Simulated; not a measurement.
A 64-atom cell of Sb vacancy + 1 H in zinc-blende GaSb, charge 0, off equilibrium (a step of a relaxation). The numbers are results of PBE, PAW (plane waves to 420 eV), not measurements. 2×2×2 shifted k-points, no spin polarisation. The relaxation began from host sites, with small random moves. Other starts of this defect can end lower.

```
64
Lattice="12.425 0.000 0.000 0.000 0.000 -12.425 0.000 12.425 0.000" Properties=species:S:1:pos:R:3 pbc="T T T"
Ga    -0.033    -0.002    -0.018
Ga     0.121     3.187    -3.010
Ga     3.106     3.108     0.018
Ga     3.062     0.015    -3.155
Sb     1.469     1.607    -4.627
Sb     4.623     1.573    -1.605
Sb     4.585     4.642    -4.609
Ga     0.138     6.116    -0.123
Ga    -0.020     9.332    -3.107
Ga     3.098     9.338     0.015
Ga     3.039     6.173    -3.034
Sb     1.548    10.881    -1.563
Sb     1.504     7.759    -4.631
Sb     4.632     7.758    -1.513
Sb     4.654    10.864    -4.651
Ga    -0.002     0.016    -6.208
Ga    -0.026     3.123    -9.314
Ga     3.072     3.077    -6.190
Ga     3.104     0.008    -9.321
Sb     1.539     4.651    -7.756
Sb     1.488     1.575   -10.883
Sb     4.657     1.563    -7.765
Sb     4.641     4.722   -10.891
Ga    -0.033     6.181    -6.203
Ga    -0.004     9.303    -9.343
Ga     3.099     9.318    -6.213
Ga     3.086     6.224    -9.303
Sb     1.519    10.876    -7.773
Sb     1.571     7.731   -10.906
Sb     4.671     7.759    -7.756
Sb     4.669    10.889   -10.883
Ga     6.210     0.013     0.005
Ga     6.224     3.125    -3.121
Ga     9.330     3.092    -0.002
Ga     9.321     0.006    -3.113
Sb     7.793     4.663    -1.560
Sb     7.767     1.562    -4.662
Sb    10.881     1.588    -1.589
Sb    10.910     4.602    -4.608
Ga     6.240     6.211    -0.004
Ga     6.205     9.312    -3.119
Ga     9.332     9.311    -0.009
Ga     9.330     6.199    -3.133
Sb     7.755    10.871    -1.569
Sb     7.761     7.752    -4.662
Sb    10.900     7.724    -1.574
Sb    10.873    10.876    -4.664
Ga     6.206     0.000    -6.217
Ga     6.203     3.093    -9.333
Ga     9.331     3.106    -6.210
Ga     9.320     0.003    -9.326
Sb     7.765     4.654    -7.773
Sb     7.755     1.559   -10.877
Sb    10.864     1.552    -7.766
Sb    10.938     4.665   -10.954
Ga     6.195     6.202    -6.190
Ga     6.222     9.315    -9.321
Ga     9.316     9.309    -6.220
Ga     9.341     6.198    -9.342
Sb     7.763    10.878    -7.774
Sb     7.795     7.769   -10.879
Sb    10.889     7.756    -7.775
Sb    10.877    10.868   -10.881
H      1.078     4.068    -2.104
```

Task: Which atoms (counted from 1) feel the largest forces, and how much energy is released by the end of this relaxation?

Result: 
| atom | Fx | Fy | Fz | size (eV/Å) |
|---|---|---|---|---|
| Sb5 | 0.34 | -0.30 | -0.21 | 0.50 |
| Ga2 | -0.43 | -0.12 | 0.04 | 0.44 |
| H64 | 0.20 | 0.17 | 0.21 | 0.34 |
Relaxation lowers the energy by 0.35 eV.
